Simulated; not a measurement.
The reference is CuI in the zinc blende structure (space group F-43m, No. 216).

```cif
data_CuI
_chemical_formula_sum 'I1 Cu1'
_space_group_name_H-M_alt 'P 1'
_space_group_IT_number 1
_cell_length_a 4.29845
_cell_length_b 4.29845
_cell_length_c 4.29845
_cell_angle_alpha 60.000
_cell_angle_beta 60.000
_cell_angle_gamma 60.000
loop_
_space_group_symop_operation_xyz
  'x, y, z'
loop_
_atom_site_label
_atom_site_type_symbol
_atom_site_fract_x
_atom_site_fract_y
_atom_site_fract_z
_atom_site_occupancy
I1 I 0.25000 0.25000 0.25000 1
Cu1 Cu 0.00000 0.00000 0.00000 1
```

The values are results of plane-wave PAW DFT at the PBE level (unnamed code 420 eV), no SOC, not measurements.

Base values:

```
Property                            Result
-----------------------------  -----------
Gap character                  direct at Γ
Lattice parameter a               607.9 pm
Width of the top valence band      1.47 eV
Band gap                           1.10 eV
```

One thing is altered: a hydrostatic pressure of 60 GPa.

**Question.** Predict the new gap character, lattice parameter a, width of the top valence band and band gap.

**Answer.** The gap character goes from direct at Γ to indirect, from Γ to a point near X (0.94 of the way along Γ–X); the lattice parameter a shrinks by 87.1 pm, from 607.9 pm to 520.8 pm; the width of the top valence band increases by 2.44 eV to 3.91 eV; the band gap grows by 0.40 eV (1.10 eV → 1.50 eV).

With I present, leaving out spin-orbit coupling can change the band edges. Load acts through the strain it causes; cell and atoms are relaxed under it. Stability against distortions was not tested. Tetrahedral semiconductors of this kind turn to denser phases somewhere between about 1 and 50 GPa; those were not computed, so the zinc blende cell at 60 GPa is hypothetical, past the real transition. All final runs are without spin polarisation.
